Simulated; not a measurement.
Input and output of a self-consistent single point for body-centred cubic Au with every second atom taken out (1 atom left in the cell) (unnamed code). Gold's stable phase is face-centred cubic, so the host is a hypothetical one.

Computed with LDA (PW92), default PAW files made with PBE (plane waves; the unnamed code).

The change in words: 2 x 1 x 1 supercell, one Au atom taken out, nothing relaxed; kpoints.mp_grid.grid: 14 14 14 → 7 14 14. Reference geometry:
```
CELL_PARAMETERS angstrom
     -1.64898     1.64898     1.64898
      1.64898    -1.64898     1.64898
      1.64898     1.64898    -1.64898
ATOMIC_POSITIONS crystal
  Au 0.00000 0.00000 0.00000
```

Reference input (self-consistent single point, DFT, LDA (PW92), plane waves, default PAW files made with PBE): basis.ecutwfc = 420 eV; kpoints.mp_grid.grid = 14 14 14; hamiltonian.xc = lda; hamiltonian.pseudopotentials = {kind: paw} (the program's default PAW files); scf.occupations.method = fermi_dirac; scf.occupations.width = 0.1 eV. This run's input differs from it in these lines:

Unnamed-code input:
```diff
@@ -3,3 +3,3 @@
   lattice:
-    - [-1.648984, 1.648984, 1.648984]
+    - [-3.297968, 3.297968, 3.297968]
     - [1.648984, -1.648984, 1.648984]
@@ -7,3 +7,3 @@
   atoms:
-    - { symbol: Au, position: [0.000000, 0.000000, 0.000000] }
+    - { symbol: Au, position: [0.500000, 0.000000, 0.000000] }
 basis:
@@ -12,3 +12,3 @@
   mp_grid:
-    grid: [14, 14, 14]
+    grid: [7, 14, 14]
 hamiltonian:
```

Log, with long lists cut:

```
SCF iter   1: F=—  HF=-12863.858704 eV  |F-HF|=—  |Δ(HF+E_count)|=         —  Δρ=5.61e-3  dr2=8.77e-3  ethr=1.77e-3  ⟨swp⟩=5.3  Hψ=16105  notcnv=0
all-band conjugate gradients solve this SCF's bands
preconditioner: auto → none
SCF iter   2: F=—  HF=-12863.857456 eV  |F-HF|=—  |Δ(HF+E_count)|=   1.25e-3  Δρ=2.51e-3  dr2=1.62e-3  ethr=4.62e-5  ⟨swp⟩=1.9  Hψ=6036  notcnv=0
SCF iter   3: F=—  HF=-12863.857189 eV  |F-HF|=—  |Δ(HF+E_count)|=   2.67e-4  Δρ=4.53e-4  dr2=5.70e-5  ethr=8.52e-6  ⟨swp⟩=2.4  Hψ=4159  notcnv=0
SCF iter   4: F=—  HF=-12863.857216 eV  |F-HF|=—  |Δ(HF+E_count)|=   2.68e-5  Δρ=8.93e-5  dr2=2.94e-6  ethr=3.00e-7  ⟨swp⟩=2.1  Hψ=4662  notcnv=0
iter 5 did not close the SCF: its close was put off for the readings that it lacked (scf_convergence_deferred on its scf_iter line)
SCF iter   5: F=-12863.857216 eV  HF=-12863.857216 eV  |F-HF|=1.72e-8  |Δ(HF+E_count)|=   5.04e-7  Δρ=1.04e-5  dr2=2.94e-8  ethr=1.55e-8  ⟨swp⟩=2.4  Hψ=4775  notcnv=0
SCF iter   6: F=-12863.857216 eV  HF=-12863.857216 eV  |F-HF|=3.97e-10  |Δ(HF+E_count)|=   1.81e-9  Δρ=1.56e-6  dr2=7.30e-10  ethr=1.55e-10  ⟨swp⟩=3.0  Hψ=11800  notcnv=0
SCF 1 converged in 6 iterations: F = -12863.857216 eV  dr2 = 7.30e-10
Free energy (F): -12863.857216 eV
Internal energy: -12863.850633 eV  (E = F + TS)
E sigma→0 (E₀):  -12863.853924 eV
Entropy (-TS):   -0.006584 eV (-6.584 meV/atom)
Fermi energy:    5.705827 eV
--- Forces (eV/Å), atoms counted from 1 ---
  atom   1  Au     0.00000000     0.00000000     0.00000000
--- Stress (GPa, compression-positive) ---
      -17.319821       0.000000       0.000000
        0.000000      -8.605472       7.395464
        0.000000       7.395464      -8.605472
  P = ⅓ Tr σ = -11.5103 GPa (-115.103 kbar)
  The stress holds the Pulay correction. Without it, at fixed plane waves, as pw.x and ABINIT print it: P = -11.5261 GPa
```

The run converged in 6 iterations. Against the reference run the free energy goes up by 1.03 eV/atom. With half of the sites empty, the vacancies are neighbours of their own periodic images, so this is not the formation energy of an isolated vacancy.

The starting cell comes from a database of computed structures (which also holds hypothetical and non-ambient phases and stackings), without a prior relaxation at this level. Its lattice was rescaled by up to half a per cent.
